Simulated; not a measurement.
The parent structure is a 16-atom supercell of CuCl in the zinc blende structure (space group F-43m, No. 216; a = 5.357 Å) at its relaxed geometry.

All numbers come from Kohn–Sham DFT with the r2SCAN functional, run with PAW and 500 eV plane waves, scalar-relativistic without spin-orbit coupling.

Before the change:

Mean distance from the defect site to its nearest host atoms: 2.32 Å
Pressure: 0.0 GPa

One thing is altered: a neutral Cu vacancy, atoms relaxed at fixed cell, starting from a slightly rattled geometry.

How does this affect the mean distance from the defect site to its nearest host atoms?

The mean distance from the defect site to its nearest host atoms falls by 0.03 Å (2.32 Å → 2.29 Å).

Predict the new pressure.

The pressure goes from zero to -1.1 GPa.

What happens to the largest displacement of a host atom from its site in the perfect cell?

The largest displacement of a host atom from its site in the perfect cell comes out as 0.10 Å.

In so small a cell the defect repeats every few ångströms: this is an ordered compound, not a dilute defect. A case with no gap was solved on a k-mesh chosen for an insulator, which is coarse for it. Starting moments died away, wholly or in part, for Cu vacancy; another magnetic solution may exist. No Hubbard U is applied and the magnetic state is the run's own (Cu7Cl8 without a net moment); small cells can't hold the antiferromagnetic order that many such compounds have, so gaps and moments can be off. Spin-polarised in the final run: Cu vacancy; the other runs are not. The defect cell is spin-polarised and ends with 0.0 μB.
